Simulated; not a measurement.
# P: Ru on a P site, symmetric start

Take a 16-atom supercell of P in the black-P type structure (space group Cmce, No. 64; a = 3.350 Å, b = 9.898 Å, c = 3.827 Å; layered, stacked along the Cartesian y axis) at its relaxed geometry as the base.

One thing is altered: a neutral Ru on a P site, symmetric start, atoms relaxed at fixed cell.

Method: PBEsol-D3(BJ)/PAW, without spin-orbit coupling. Γ-centred 6×6×6 mesh, Fermi–Dirac width 0.05 eV. At this level the host relaxes to a much shorter c axis than real black P has and comes out metallic, whereas real black P is a semiconductor.

The energy gained by relaxation is 0.75 eV and the largest displacement of a host atom from its site in the perfect cell amounts to about 0.3 Å. The shift of the substituted atom off its lattice site is about 0.4 Å.

Final structure:

```xyz
16
Lattice="1.6750 -4.9491 -3.8267 6.6998 0.0000 0.0000 -1.6750 -4.9491 3.8267" Properties=species:S:1:pos:R:3 pbc="T T T"
Ru     1.6600    -3.5603    -0.0827
P      3.3625    -8.7031     0.4168
P      5.0219    -3.8511     0.2621
P     -0.0087    -8.8025     0.1798
P      3.3365    -1.0195    -0.1552
P      5.0417    -6.0450    -0.1659
P      6.7034    -1.0813    -0.3045
P      1.6753    -5.8168    -0.1727
P      3.2212    -3.9894    -2.0236
P      3.2479    -3.9072     1.5643
P      6.8461    -4.0394    -2.0222
P      0.0845    -3.8051     1.5663
P      3.3560    -6.1928    -1.6209
P      3.2837    -6.1070     2.0983
P      6.7182    -6.2618    -1.6485
P      0.0483    -6.0029     2.1088
```

The cell is small, so the values are those of an ordered compound at a high defect concentration; dilute-limit values will differ. The defect started on the ideal lattice site; the supercell with Ru has no symmetry there (P1), so none was held during relaxation. The final runs are not spin-polarised. The defect cell is not spin-polarised.
